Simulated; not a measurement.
Worked calculations on one periodic cell of amorphous silicon (Si64): Si64, 64 atoms, volume 1348.8 Å³, made by a melt-quench on the CHGNet potential and relaxed with DFT. All values below come from PBE, scalar-relativistic without spin-orbit coupling (plane waves to 420 eV, PAW). Sampling: a 2×2×2 Γ-centred mesh; Fermi-Dirac width 0.05 eV; no spin polarisation. The cell is small and was quenched far faster than a real film, so it is one sample of the glass.

What are its mass density and number density?

Mass: 64 × 28.085 = 1797.4 u. With 1 u/Å³ = 1.66054 g/cm³ the density is 1797.4 × 1.66054 / 1348.8 = 2.21 g/cm³; the number density is 64 / 1348.8 = 0.0475 atoms/Å³.

Total energies at the same level (extrapolated to zero smearing): the glass cell -40672.383 eV at 0.0 GPa; diamond-structure silicon, relaxed, on a 10×10×10 mesh, -1271.6196 eV for 2 atoms.

How much energy would crystallisation to that phase release at 0 K?

Per atom: -40672.383/64 − (-1271.6196/2) = -635.5060 − (-635.8098) = +0.304 eV. A formula unit has 1 atom, so this is 0.304 eV, or 29 kJ/mol (1 eV = 96.485 kJ/mol). Slower cooling tends to lower it.

Neighbours within Si-Si 2.68 Å count as bonded. Counted neighbours: Si: 1 with 2, 1 with 3, 59 with 4, 3 with 5.

Set the mean coordination against the 8 − N rule, and count mechanical constraints (r/2 for stretching, 2r − 3 for bending at each atom with r ≥ 2) against the 3 degrees of freedom.

The rule gives (64 × 4)/64 = 4.00; the cell has 256/64 = 4.00. Summing the constraints over the counted atoms gives 448.0/64 = 7.00 per atom, so by this count the network is rigid and over-constrained. The count takes every angle as intact, which overstates rigidity where angles are soft (at bridging oxygen, at over-coordinated atoms).

The cell was scaled and its atoms relaxed again at each volume (one k-point at (1/4, 1/4, 1/4)): 1267.8 Å³, 3.80 GPa; 1348.8 Å³, 0.00 GPa; 1429.7 Å³, -3.13 GPa.

Estimate the bulk modulus over this range from B = −dP/d ln V.

Between the ends: −(-3.13 − 3.80) / ln(1429.7/1267.8) = 58 GPa, a mean over the range at 0 K with the atoms relaxed.
